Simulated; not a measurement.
## What x(As) = 0.5, 8 atoms, I-42d does to BP

Start from BP in the zinc blende structure (space group F-43m, No. 216; a = 4.548 Å).

The other end (x = 1) is BAs in the zinc blende structure (space group F-43m, No. 216): 13.90 Å³/atom, gap 1.21 eV.

Perturbation: a fraction x = 0.5 of the P sites is given to As, ordered in a cell of 8 atoms (starting symmetry I-42d) and fully relaxed.

All numbers come from PBE (plane waves to 420 eV, PAW, without spin-orbit coupling), earlier PAW set. Γ-centred 10×10×10 mesh, Fermi–Dirac width 0.05 eV, for the changed cell.

```tsv
quantity	base	changed	shift
volume per atom	11.76 Å³	12.77 Å³	+1.01 Å³
shortest interatomic distance	1.969 Å	1.974 Å	+0.0041 Å
band gap	1.25 eV	1.19 eV	-0.06 eV
gap character (in this cell's own zone, which can be folded)	–	indirect, Γ → Γ–M (40 % along)	–
electron mass	1.3 mₑ along k, 0.23 mₑ across (off the special points)	1.3 mₑ along k, 0.22 mₑ across (off the special points)	–
valence-band top at Γ (three highest levels, from the VBM)	0.00, 0.00, 0.00 eV	0.00, -0.01, -0.01 eV	–
mixing energy	–	+4 meV/atom	–
deviation of the volume from the linear (Vegard-type) interpolation	–	-0.5 %	–
bowing parameter b of this ordering, from Eg = [1−x] Eg[0] + x Eg[1] − b x [1−x]	–	0.2 eV	–
mean first-shell distances	–	P–B 1.974 Å (end compound 1.969 Å), As–B 2.078 Å (end compound 2.082 Å)	–
```

Final structure:

```
CELL_PARAMETERS angstrom
     -2.33889     2.33889     4.67001
      2.33889    -2.33889     4.67001
      2.33889     2.33889    -4.67001
ATOMIC_POSITIONS crystal
  As 0.25000 0.75000 0.50000
  P  0.75000 0.25000 0.50000
  P  0.00000 0.00000 0.00000
  As 0.50000 0.50000 0.00000
  B  0.64435 0.62500 0.51935
  B  0.10565 0.12500 0.48065
  B  0.37500 0.89435 0.01935
  B  0.87500 0.35565 0.98065
```

These are small ordered cells, not random alloys; other orderings at the same x differ. Effective masses come from finite differences of ±0.01 Å⁻¹. Along k means along the line from Γ to the band edge. No phonon test of stability was made. Labels are those of the standard path for the cell's own space group.

The program is a quantum-chemistry and plane-wave code.
